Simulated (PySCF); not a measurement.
PySCF 2.14.0, PBE0/def2-svp, df: Zr(Br)(Me)3 ([CH3][Zr]([CH3])([CH3])[Br]), 14 atoms. The geometry is a generated start, not checked to be a minimum at this level.

```json
{
  "task": "energy",
  "method": "pbe0",
  "basis": "def2-svp",
  "two_electron_scheme": "density fitting",
  "mol.max_memory": "3000 MB",
  "mf.max_cycle": "100",
  "mf.diis_space": "8 (default)",
  "mf.conv_tol": "1e-09 (default)",
  "mf.grids.level": "3 (default)",
  "effective_core_potentials": "those of the basis set, past Kr",
  "basis_functions": "150",
  "grid_points": "173440"
}
```

```xyz
14

Zr     0.2519     0.2350    -0.2373
Br     1.7797     1.6631    -1.7152
C      1.5547    -0.8797     1.1773
H      1.8645    -0.2327     2.0201
H      2.4778    -1.1731     0.6386
H      1.1243    -1.7960     1.6122
C     -0.8426    -1.1568    -1.5818
H     -1.6422    -0.6183    -2.1265
H     -1.3085    -2.0355    -1.1048
H     -0.1288    -1.5328    -2.3412
C     -1.1089     1.6619     0.7894
H     -0.4979     2.4384     1.2908
H     -1.7939     1.2441     1.5452
H     -1.7300     2.1825     0.0333
```

Charge 0 and multiplicity 1 are set for this test and not shown to be the ground state.

With the defaults (mf.DIIS = CDIIS, mf.diis = true, mf.init_guess = minao, mf.diis_damp = 0, mf.level_shift = 0, mf.damp = 0, mf.diis_start_cycle = 1) it converges in 14 Fock builds. One run each on 2 threads, 1 BLAS thread, with these changes:
- mf.damp = 0.3, mf.diis_start_cycle = 4
- mf.diis = false
- mf.level_shift = 0.3 Hartree
- mf.init_guess = mod_huckel
- mf.DIIS = EDIIS
- mf.init_guess = atom
- mf.init_guess = 1e
- mf.diis_damp = 0.3
- mf.diis = false, mf.damp = 0.7, mf.diis_start_cycle = 999

Task: Which of these changes keep the SCF from converging, or lead it to another solution?

Result: No convergence: mf.DIIS = EDIIS; mf.diis = false (the run ends without SCF convergence in 100 cycles). The rest reach the solution of the defaults.

| setting | Fock builds | end |
|---|---|---|
| mf.init_guess = atom | 13 | same solution |
| mf.diis_damp = 0.3 | 13 | same solution |
| the defaults | 14 | same solution |
| mf.init_guess = mod_huckel | 16 | same solution |
| mf.damp = 0.3, mf.diis_start_cycle = 4 | 17 | same solution |
| mf.level_shift = 0.3 Hartree | 18 | same solution |
| mf.init_guess = 1e | 26 | same solution |
| mf.diis = false, mf.damp = 0.7, mf.diis_start_cycle = 999 | 29 | same solution |
| mf.DIIS = EDIIS | 101 | no convergence |
| mf.diis = false | 101 | no convergence |
